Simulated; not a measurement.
Start from HgF$_{2}$ in the fluorite structure (space group Fm-3m, No. 225; a = 5.5388 Å). Axes: x, y, z lie along the cube axes.

Level of theory: PBEsol/PAW, no SOC.

Now apply this change: an isotropic linear strain of +2.00 %; the atoms relax in the strained cell.

Question: Predict the stress tensor and what it implies for the stiffness.

Answer: Stress of the strained cell less that of the base (GPa, compression positive):
```
  -5.19    0.00    0.00
   0.00   -5.19    0.00
   0.00    0.00   -5.19
```

Then B = −ΔP/(ΔV/V₀) with ΔV/V₀ = 0.0612 gives secant stiffness values (nonlinear terms included at this strain): B ≈ 85 GPa.

As a check, the harmonic strain energy −½ V₀ Δσ:ε is 14 meV/atom; the computed energy rise is 15 meV/atom.

No phonon test of stability was made.
